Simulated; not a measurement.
## GaN, pressure series

Consider GaN in the wurtzite structure (space group P6_3mc, No. 186; a = 3.1831 Å, c = 5.1836 Å).

Cell and atoms are relaxed at each pressure.

Computed with r2SCAN, no SOC.

```json
[
 {"pressure (GPa)": "-2", "band gap (eV)": "2.28"},
 {"pressure (GPa)": "-1", "band gap (eV)": "2.32"},
 {"pressure (GPa)": "0", "band gap (eV)": "2.35"},
 {"pressure (GPa)": "3", "band gap (eV)": "2.45"},
 {"pressure (GPa)": "7", "band gap (eV)": "?"},
 {"pressure (GPa)": "15", "band gap (eV)": "2.81"}
]
```

### Question
Fit E_g = E₀ + αP + βP² to the rows shown and predict the withheld row.

### Answer
Least squares on the printed values gives E₀ = 2.35 eV, α = 33.9 meV/GPa, β = -0.22 meV/GPa² (largest residual 0.00 eV); this predicts 2.58 eV, and the run gives 2.58 eV, in agreement.

Load acts through the strain it causes; cell and atoms are relaxed under it. Whether these cells are dynamically stable was not tested. Wurtzite GaN turns to the denser rocksalt phase only well above the pressures listed here; that phase was not computed.
